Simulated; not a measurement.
Consider CsPbCl3 in the cubic perovskite structure (space group Pm-3m, No. 221; a = 5.6188 Å).

Now apply this change: cell and atoms relaxed at a pressure of 30 GPa.

Levels (PAW): PBEsol (420 eV, scalar-relativistic without spin-orbit coupling); PBEsol+SOC (420 eV, spin-orbit coupling included).

The geometry is relaxed with PBEsol.

```
Quantity                 Value
--------------------  --------
PBEsol pressure       30.0 GPa
PBEsol band gap           zero
PBEsol gap character    absent
```

With PBEsol+SOC at the same geometry, the pressure drops by 0.9 GPa (30.0 GPa → 29.1 GPa); the band gap goes from zero to 0.64 eV; the gap character goes from absent to indirect, R–M (75 % along) → R–M (50 % along).

Single points use the geometry relaxed with PBEsol. The mesh was chosen for an insulator and is coarse for the gapless case. Differences between runs with and without spin-orbit coupling are approximate. With Pb present, leaving out spin-orbit coupling can change the band edges. Load acts through the strain it causes; cell and atoms are relaxed under it. Whether these cells are dynamically stable was not tested. No other phases were tried under pressure. The runs without spin-orbit coupling are not spin-polarised. Many cubic perovskites are stable only at high temperature; tilts and polar distortions were not tested. This is not the structure that CsPbCl3 has at room temperature and ambient pressure. The zero or small gap of CsPbCl3 under pressure 30 GPa can change with the level of theory.
